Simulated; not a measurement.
The reference is MgS in the rock salt structure (space group Fm-3m, No. 225; a = 5.2297 Å). Axes: x, y, z lie along the cube axes.

Modification: uniaxial strain ε_zz = −0.50 %, all other strain components held at zero, atoms relaxed at fixed cell.

All numbers come from PBE (PAW; 420 eV plane waves; without spin-orbit coupling).

### Question
Give the band edges at the high-symmetry points of the new zone, measured from its valence-band maximum.

### Answer
| point | valence edge (eV) | conduction edge (eV) |
|---|---|---|
| Γ | 0.00 | 3.64 |
| X | -1.63 | 2.77 |
| P | -2.36 | 5.24 |
| N | -0.58 | 4.53 |
| M | -1.68 | 2.74 |
| S | -1.37 | 3.86 |
| S₀ | -1.37 | 3.86 |
| R | -2.32 | 5.19 |
| G | -2.32 | 5.19 |

The gap is 2.74 eV, indirect, Γ → M.

No phonon test of stability was made. k-point labels follow each cell's own Brillouin zone.
